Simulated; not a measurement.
A self-consistent single point of the (100) slab of MgB2 (cut from a parent of space group no. 191; 6 atoms in the cell) with the unnamed code.

Method: PBEsol, default PAW files made with PBE (plane waves; the unnamed code).

```
CELL_PARAMETERS angstrom
      3.06276     0.00000     0.00000
      0.00000     3.52087     0.00000
      0.00000     0.00000    20.42070
ATOMIC_POSITIONS crystal
  Mg 0.57417 0.00417 0.48207
  Mg 0.08161 0.01086 0.60942
  B  0.09951 0.47133 0.43511
  B  0.61001 0.51040 0.38946
  B  0.55842 0.49268 0.56416
  B  0.07629 0.51056 0.51978
```

Reference input (self-consistent single point, DFT, PBE, plane waves, default PAW files): basis.ecutwfc = 420 eV; kpoints.mp_grid.grid = 7 6 1; hamiltonian.xc = pbe; hamiltonian.pseudopotentials = {kind: paw} (the program's default PAW files); scf.occupations.method = cold; scf.occupations.width = 0.1 eV. This run's input differs from it in these lines:

Unnamed-code input:
```diff
@@ -18,3 +18,3 @@
 hamiltonian:
-  xc: pbe
+  xc: pbesol
   pseudopotentials: { kind: paw }
```

The program printed (abridged):

```
SCF iter   1: F=—  HF=-4430.914603 eV  |F-HF|=—  |Δ(HF+E_count)|=         —  Δρ=4.83e-3  dr2=1.47e-1  ethr=1.77e-3  ⟨swp⟩=8.3  Hψ=2823  notcnv=0
all-band conjugate gradients solve this SCF's bands
preconditioner: auto → LDOS
SCF iter   2: F=—  HF=-4430.906890 eV  |F-HF|=—  |Δ(HF+E_count)|=   7.71e-3  S|Δr|=    0.00e0  Δρ=2.06e-3  dr2=1.38e-2  ethr=4.58e-4  ⟨swp⟩=2.2  Hψ=854  notcnv=0  defer=27
   [... lines left out ...]
SCF iter   7: F=—  HF=-4430.906629 eV  |F-HF|=—  |Δ(HF+E_count)|=   1.14e-6  S|Δr|=    0.00e0  Δρ=2.17e-5  dr2=1.57e-6  ethr=2.71e-8  ⟨swp⟩=2.1  Hψ=561  notcnv=0  defer=27
SCF iter   8: F=—  HF=-4430.906630 eV  |F-HF|=—  |Δ(HF+E_count)|=   3.70e-7  S|Δr|=    0.00e0  Δρ=7.99e-6  dr2=3.26e-7  ethr=4.92e-9  ⟨swp⟩=2.0  Hψ=526  notcnv=0  defer=27
SCF iter   9: F=-4430.906630 eV  HF=-4430.906630 eV  |F-HF|=2.02e-8  |Δ(HF+E_count)|=   1.22e-7  S|Δr|=    0.00e0  Δρ=2.85e-6  dr2=4.15e-8  ethr=3.13e-10  ⟨swp⟩=12.9  Hψ=2311  notcnv=0
SCF 1 converged in 9 iterations: F = -4430.906630 eV  dr2 = 4.15e-8
Stability not checked (fill_not_monotonic)
Free energy (F): -4430.906630 eV
Internal energy: -4430.906610 eV  (E = F + TS)
E sigma→0 (E₀):  -4430.906623 eV
Entropy (-TS):   -0.000019 eV (-0.003 meV/atom)
Fermi energy:    -0.259447 eV
--- Forces (eV/Å), atoms counted from 1 ---
  atom   1  Mg     0.19535561    -0.24496000    -0.91482150
  atom   2  Mg    -0.17706820    -0.11968455    -0.15650808
  atom   3  B     -0.06992935     1.00259339    -3.60994031
  atom   4  B     -0.30104496    -0.63430504     4.25673442
  atom   5  B      0.75931319     0.49731813    -0.58228238
  atom   6  B     -0.40662221    -0.50100972     1.00666460
--- Stress (GPa, compression-positive) ---
       -2.371515      -0.063508       0.826211
       -0.063508      -0.592013       0.272504
        0.826211       0.272504      -3.784325
  P = ⅓ Tr σ = -2.2493 GPa (-22.493 kbar)
  The stress holds the Pulay correction. Without it, at fixed plane waves, as pw.x and ABINIT print it: P = -2.2885 GPa
```

The run converged in 9 iterations. Against the reference run the largest force goes from 4.300 to 4.314 eV/Å.

The starting cell comes from a database of computed structures (which also holds hypothetical and non-ambient phases and stackings), without a prior relaxation at this level. The slab is cut from that crystal, and its faces are unrelaxed. Its atoms were displaced at random. Spin polarisation is off, though cut faces can carry moments; the slab shows no gap. The two faces of this cut differ, and no dipole correction was used. Forces in this geometry exceed 1 eV/Å.
